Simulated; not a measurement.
We look at the surface energy of the Ru(0001) slab, the mean of its two faces. Reaction: 10 Ru (hcp) → cell A.

Cell A: a slab of Ru (hcp, P6₃/mmc) cut along (0001), 10 atoms, hexagonal cell of 2.72 Å (6.4 Å²), symmetry P-3m1, 19.2 Å thick under 16 Å of vacuum, in-plane vectors held at the crystal's; planes from bottom to top: Ru × 10; all atoms within 0.5 Å of the crystal's sites, so no reconstruction; spin state with PBE: run without spin, k-point mesh 20×20×1.
```yaml
crystal:
  lattice:
    - [2.72194, 0.00000, 0.00000]
    - [1.36097, 2.35727, 0.00000]
    - [0.00000, 0.00000, 35.41817]
  atoms:
    - { symbol: Ru, position: [0.66667, 0.66667, 0.22925] }
    - { symbol: Ru, position: [0.00000, 0.00000, 0.28749] }
    - { symbol: Ru, position: [0.66667, 0.66667, 0.34822] }
    - { symbol: Ru, position: [0.00000, 0.00000, 0.40915] }
    - { symbol: Ru, position: [0.66667, 0.66667, 0.46980] }
    - { symbol: Ru, position: [0.00000, 0.00000, 0.53020] }
    - { symbol: Ru, position: [0.66667, 0.66667, 0.59085] }
    - { symbol: Ru, position: [0.00000, 0.00000, 0.65178] }
    - { symbol: Ru, position: [0.66667, 0.66667, 0.71251] }
    - { symbol: Ru, position: [0.00000, 0.00000, 0.77075] }
```

Reference: Ru (hcp, P6₃/mmc), 2 atoms in the cell, a perfect crystal on lattice vectors that match the other cells'; spin state with PBE: run without spin, k-point mesh 20×20×11 on the run's own vectors.

Computed with an electronic-structure code (plane waves, PAW), the program's default PAW set, cutoff 420 eV, 500 eV for r2SCAN. The structures are at rest with PBE, within the held lattices; other levels are single points on them. Neutral cells; Fermi-Dirac smearing of at most 0.10 eV in the solids, energies taken to zero width. The lattices are those relaxed with PBE, so at other levels the solids can be strained, which adds to the spread. A dispersion term (D3(BJ), or D4 for r2SCAN) was computed beside these levels and is taken off wherever the name lacks it. No zero-point or thermal terms. Cells are local rest points, mostly with their start's symmetry. Values are for these cell sizes.

**Question.** What value does r2SCAN give?

**Answer.** 2.85 J/m², for 10 Ru (hcp) → cell A.

**Question.** List the value with PBE+D3(BJ) and r2SCAN+D4, and say how far these two and r2SCAN part.

**Answer.** 
| Functional | value (J/m²) | less r2SCAN |
|---|---|---|
| PBE+D3(BJ) | 3.45 | 0.60 |
| r2SCAN+D4 | 3.09 | 0.24 |

These three levels span 0.60 J/m², from r2SCAN (2.85) to PBE+D3(BJ) (3.45).

The program is a code for electronic structure.
